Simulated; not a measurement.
Consider a (001) superlattice of 2 unit cells of SrTiO3 and 6 of KNbO3 (both in the cubic perovskite type), in-plane lattice that of KTaO3; the cell holds Sr2O24Ti2K6Nb6 (KNbO3 held in this type, which need not be the stable form; untilted, as the cell's symmetry holds it, where a distortion can lie lower; P4mm before and after relaxation, as the stacking of unlike layers makes the cell tetragonal and polar).

Calculation: PBE (plane waves to 420 eV, PAW). Spin–orbit coupling is left out; the runs are not spin-polarised. Its k-point mesh 9×9×1, Fermi–Dirac width 0.05 eV.

### Question
Predict its period.

### Answer
| Item | Result |
|---|---|
| period | 32.72 Å |
| mean c/a per perovskite cell | 1.02 |
| in-plane lattice vector | 4.025 Å |
| strain of bulk SrTiO3 held on this lattice, in plane and along the normal | +2.24 %, then -1.30 % |
